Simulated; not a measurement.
```xyz
24
Lattice="3.5802 0.0000 0.0000 0.0000 5.7889 0.0000 0.0000 0.0000 16.7554" Properties=species:S:1:pos:R:3 pbc="T T T"
Ga     0.0000     0.0028    -0.0515
N      0.0000     2.1088     0.0580
Ga     1.7901     2.8552     0.8429
N      1.7901     5.0220     0.7413
Ga     1.7901    -0.0548     2.5927
N      1.7901     2.1251     2.6793
Ga     0.0000     2.8412     3.4774
N      0.0000     5.0172     3.3973
Ga     0.0000    -0.0533     5.2410
N      0.0000     2.1227     5.3211
Ga     1.7901     2.8396     6.1257
N      1.7901     5.0195     6.0390
Ga     1.7901    -0.0393     7.8755
N      1.7901     2.1276     7.9771
Ga     0.0000     2.8972     8.7698
N      0.0000     5.0032     8.6604
In     0.0000     0.0702    10.6920
N      0.0000     2.2835    10.6344
In     1.7901     2.9796    11.6735
N      1.7901     5.1758    11.7357
In     1.7901     0.0851    13.8003
N      1.7901     2.2814    13.7381
In     0.0000     2.9647    14.7817
N      0.0000     5.1779    14.8394
```

The numbers are results of PBE (plane waves to 420 eV, PAW), not measurements. Scalar-relativistic, without spin–orbit coupling; PBE gaps are too small against experiment. Its k-point mesh 9×6×2, Fermi–Dirac width 0.01 eV.

Question: This cell holds two materials in layers. Name them, and give its gap.

Answer: A (10-10) superlattice of 4 layers of GaN and 2 of InN (both in the wurtzite type), in-plane lattice that of InN; the cell holds Ga8N12In4.
- PBE gap of the superlattice over the mesh and listed points off it: under 0.05 eV
